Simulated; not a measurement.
## CdS with two functionals, 4 layers

Take CdS in the wurtzite structure (space group P6_3mc, No. 186; a = 4.197 Å, c = 6.830 Å) as the base. Axes: x lies along a and z along c of the hexagonal cell.

(Cell as relaxed with PBE.)

Levels (PAW, earlier PAW set): PBE (420 eV, no spin-orbit coupling); r2SCAN (500 eV, no spin-orbit coupling).

Each level relaxes its own structure.

```
base                      PBE    r2SCAN
-------------------  --------  --------
volume per atom      26.04 Å³  25.41 Å³
lattice parameter a   4.197 Å   4.164 Å
band gap              1.11 eV   1.63 eV
```

One thing is altered: a free-standing slab of 4 layers (16 atoms, 4 a layer) is cut normal to the y axis, with 15 Å of vacuum and the in-plane cell held at bulk.

| quantity | PBE | r2SCAN |
|---|---|---|
| band gap | 1.36 eV | 1.78 eV |
| shift of the gap caused by the change | +0.25 eV | +0.16 eV |
| valence-band top at Γ (three highest levels, from the VBM) | 0.00, -0.07, -0.20 eV | 0.00, -0.06, -0.24 eV |

PBE's band gap lies 0.426 eV below r2SCAN's; PBE's shift of the gap caused by the change lies 0.09 eV above r2SCAN's. Neither level is exact; r2SCAN is the comparison here, not a measurement.

Whether these cells are dynamically stable was not tested.
